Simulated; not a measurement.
# How the smallest direct gap on the k points sampled of antifluorite Na2S moves with the method

No measured value is used here.

```json
[
 {"level (code)": "LDA", "value (eV)": "2.27"},
 {"level (code)": "PBE", "value (eV)": "2.51"},
 {"level (code)": "r²SCAN", "value (eV)": "3.06"},
 {"level (code)": "r²SCAN0", "value (eV)": "4.47"},
 {"level (code)": "Hartree–Fock", "value (eV)": "9.58"}
]
```

Computed values are for a static lattice.  Values are at the measured cell. Cutoffs and k meshes differ between the levels. The program's density-functional and Hartree–Fock values are scalar-relativistic unless marked +SOC, with PAW data made under PBE.

The program is an electronic-structure code.
